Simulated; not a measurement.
# A computed series for BN: response to strain

The reference is BN in the zinc blende structure (space group F-43m, No. 216).

```xyz
2
Lattice="0.0000 1.8028 1.8028 1.8028 0.0000 1.8028 1.8028 1.8028 0.0000" Properties=species:S:1:pos:R:3 pbc="T T T"
B      0.0000     0.0000     0.0000
N      0.9014     0.9014     0.9014
```

Cartesian axes are those of the cell as printed.

Strains are applied to the cell and any free atomic positions relax; under biaxial strain the out-of-plane vector relaxes too.

All numbers come from PBEsol, scalar-relativistic without spin-orbit coupling.

Notes on the quantities. pressure: mean of the normal stresses, compression positive.

```json
[
 {"case": "base", "smallest direct gap": "8.81 eV", "ratio −ε⊥/ε∥": "–", "gap character": "–", "pressure": "0.00 GPa"},
 {"case": "biaxial strain −3.00 %, plane normal [001], relaxed out of plane", "smallest direct gap": "8.78 eV", "ratio −ε⊥/ε∥": "0.45", "gap character": "indirect, Γ → X", "pressure": "19.90 GPa"},
 {"case": "biaxial strain −2.00 %, plane normal [001], relaxed out of plane", "smallest direct gap": "8.79 eV", "ratio −ε⊥/ε∥": "0.45", "gap character": "indirect, Γ → X", "pressure": "12.78 GPa"},
 {"case": "biaxial strain −1.50 %, plane normal [001], relaxed out of plane", "smallest direct gap": "8.79 eV", "ratio −ε⊥/ε∥": "0.46", "gap character": "indirect, Γ → X", "pressure": "9.41 GPa"},
 {"case": "biaxial strain −1.00 %, plane normal [001], relaxed out of plane", "smallest direct gap": "8.80 eV", "ratio −ε⊥/ε∥": "0.46", "gap character": "indirect, Γ → X", "pressure": "(withheld)"},
 {"case": "biaxial strain +0.50 %, plane normal [001], relaxed out of plane", "smallest direct gap": "8.69 eV", "ratio −ε⊥/ε∥": "–", "gap character": "indirect, Γ → M", "pressure": "-2.92 GPa"},
 {"case": "biaxial strain +1.00 %, plane normal [001], relaxed out of plane", "smallest direct gap": "8.58 eV", "ratio −ε⊥/ε∥": "0.46", "gap character": "indirect, Γ → M", "pressure": "(withheld)"},
 {"case": "biaxial strain +1.50 %, plane normal [001], relaxed out of plane", "smallest direct gap": "8.46 eV", "ratio −ε⊥/ε∥": "0.46", "gap character": "indirect, Γ → M", "pressure": "-8.43 GPa"},
 {"case": "biaxial strain +2.00 %, plane normal [001], relaxed out of plane", "smallest direct gap": "8.36 eV", "ratio −ε⊥/ε∥": "0.46", "gap character": "indirect, Γ → M", "pressure": "-11.05 GPa"},
 {"case": "biaxial strain +3.00 %, plane normal [001], relaxed out of plane", "smallest direct gap": "8.15 eV", "ratio −ε⊥/ε∥": "0.47", "gap character": "indirect, Γ → M", "pressure": "-16.00 GPa"}
]
```

Question: Some entries are withheld; estimate them.

Answer: 
- biaxial strain −1.00 %, plane normal [001], relaxed out of plane, pressure: 6.16 GPa
- biaxial strain +1.00 %, plane normal [001], relaxed out of plane, pressure: -5.73 GPa

Semilocal Kohn–Sham gaps tend to fall short of experiment. No phonon test of stability was made. k-point labels follow each cell's own Brillouin zone.
